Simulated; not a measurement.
The starting structures come from a database of crystals and need not be the phases stable at ambient conditions.

**Curie temperature of FePd (P4/mmm, 2 atoms a cell, 12.9 Å³ an atom, 4 GPa at this level, lattice scaled by 0.98) from its couplings**

These are PBEsol (plane waves, PAW) values and carry that method's errors.

The ferromagnetic order is imposed; it is stable against small rotations but was not shown to be the lowest.

Couplings at constrained moments on a 14×14×10 mesh. Fermi-Dirac width 0.1 eV. Tables hold the largest couplings alone.

J is given for unit vectors with both (i,j) and (j,i) in the sum; positive is ferromagnetic.

| site | partner | distance (Å) | neighbours | J (meV) |
|---|---|---|---|---|
| Fe1 | Fe1 | 2.66 | 4 | 12.6 |
| Fe1 | Fe1 | 3.66 | 2 | 5.81 |
| Fe1 | Fe1 | 3.76 | 4 | 13.3 |
| Fe1 | Fe1 | 4.53 | 8 | 3.46 |
| Fe1 | Fe1 | 5.25 | 8 | -3.39 |
| Fe1 | Fe1 | 5.31 | 4 | -1.81 |
| Fe1 | Fe1 | 5.94 | 8 | -0.44 |
| Fe1 | Fe1 | 6.45 | 8 | 0.81 |
| Fe1 | Fe1 | 7.33 | 2 | 0.29 |
| Fe1 | Fe1 | 7.51 | 4 | 0.65 |
| Fe1 | Fe1 | 7.79 | 8 | 0.58 |
| Fe1 | Fe1 | 7.97 | 4 | 1.80 |
| Fe1 | Fe1 | 8.23 | 8 | -0.45 |
| Fe1 | Fe1 | 8.36 | 8 | -0.31 |

The sum over all neighbours within the mesh's period is J₀ = 119.7 meV.

Question: Give the mean-field Curie temperature for classical moments, and say how the Tyablikov value compares.

Answer: k_B T = (2/3) J₀, T = 2 × 119.7 meV / (3 × 0.08617 meV/K) = 926 K. Tyablikov's decoupling gives 680 K, 73 % of it.
